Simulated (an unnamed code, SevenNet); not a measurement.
# Lattice parameter a of 1T (CdI2-type) Ta2C at several levels of theory

No measured value is used here.

| level (code) | value (Å) |
|---|---|
| SevenNet-l3i5 (SevenNet) | 3.129 |
| LDA (unnamed code) | 3.076 |
| PBE (unnamed code) | 3.122 |
| PBEsol (unnamed code) | … |
| PBE-D3(BJ) (unnamed code) | … |
| PBE-D4 (unnamed code) | 3.109 |
| r²SCAN (unnamed code) | 3.110 |
| r²SCAN-D4 (unnamed code) | … |
| r²SCAN+rVV10 (unnamed code) | 3.103 |

Q: Some entries are withheld; supply them.

A: 
- PBEsol (unnamed code), value (Å): 3.095
- PBE-D3(BJ) (unnamed code), value (Å): 3.097
- r²SCAN-D4 (unnamed code), value (Å): 3.106

Density-functional levels without +SOC have no spin–orbit coupling. LDA, PBE, PBEsol, r²SCAN: the cell comes from a level without a dispersion term, which matters for the spacing of layers, chains or molecules. The unnamed code's density-functional and Hartree–Fock values are scalar-relativistic unless marked +SOC, with PAW data made under PBE.

Machine-learned potentials (SevenNet-l3i5) are trained on DFT data, which may include these solids.
